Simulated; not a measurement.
## Element substitutions in Cr

The parent structure is Cr in the bcc (W type) structure (space group Im-3m, No. 229; a = 2.831 Å; non-magnetic).

Each row replaces one element on all its sites; cell and atoms are relaxed.

Calculations: r2SCAN (PAW, no spin-orbit coupling), earlier PAW set.

```csv
case,shortest interatomic distance,density
base,2.452 Å,7.61 g/cm³
Cr → W,2.745 Å,19.17 g/cm³
Cr → V,2.585 Å,6.36 g/cm³
Cr → Al,2.760 Å,2.77 g/cm³
Cr → Y,3.521 Å,4.39 g/cm³
```

Stability against distortions was not tested. Real Y takes the bcc form only at high temperature, close to its melting point; at room temperature and ambient pressure it is hcp. For Al in this form, whether it has been made was not checked. Seeded moments were not kept for the base and Cr → V. All final runs are without spin polarisation. Y has a high density of states at the Fermi level and may be magnetic at this level. Real Cr is antiferromagnetic at low temperature and ambient pressure, an order that this cell doesn't hold. This is not the structure that Al has at room temperature and ambient pressure.
